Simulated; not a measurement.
For B2O3 (P3₁21, No. 152), PBE-D3(BJ) (plane waves, PAW) gives:

| Quantity | Value |
|---|---|
| lattice constant a | 4.366 Å |
| lattice parameter c | 8.471 Å |

Q: What does r²SCAN (PAW) give for the same quantities?

A: 
- lattice constant a: 4.344 Å (drops by 0.5 %)
- lattice parameter c: 8.393 Å (shrinks by 0.9 %)

Changes are worked out from the printed values.

Unless a cell is named, each level is at its own relaxed cell (PBE-D3(BJ) 9.32, r²SCAN 9.14 Å³/atom).

The program's density-functional and Hartree–Fock values are scalar-relativistic unless marked +SOC, with PAW data made under PBE.
